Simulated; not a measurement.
monolayer 1T SnS2: the defect O on the S site

Level of theory: PBE, PAW (plane waves to 420 eV). Details: 48-site cell; 3×3×1 Γ-centred k-points; start: the S site; no spin–orbit coupling; not converged in cell size.

Neighbours after relaxation, in Å: of the O atom: Sn 2.19, Sn 2.19, Sn 2.19, S 3.16, S 3.16, S 3.16.

Formation energies E_f are those of the neutral cell. Chemical conditions: S-rich (Δμ(S) = 0.00 eV, Δμ(O) = -1.84 eV, bounded by SnO2 (Pnnm); only phases computed here count, gases as isolated molecules at 0 K); Sn-richest allowed (Δμ(S) = -0.24 eV, Δμ(O) = -2.08 eV, bounded by orthorhombic SnS, SnO2 (Pnnm); only phases computed here count, gases as isolated molecules at 0 K). Reference phases: O: O2 molecule in a box, S: S8 molecule in a box.

```tsv
charge	moment (μB)	point group	largest move off a lattice site (Å)	E_f, S-rich (eV)	E_f, Sn-richest allowed (eV)
0	not spin-polarised	C3v	0.80	0.50	0.50
```

Point groups are those of the whole cell at tolerances of 0.03 and 0.1 Å ("near" where only the looser one holds); none is given for unsettled states.

All states together cost very roughly 50 core-minutes.
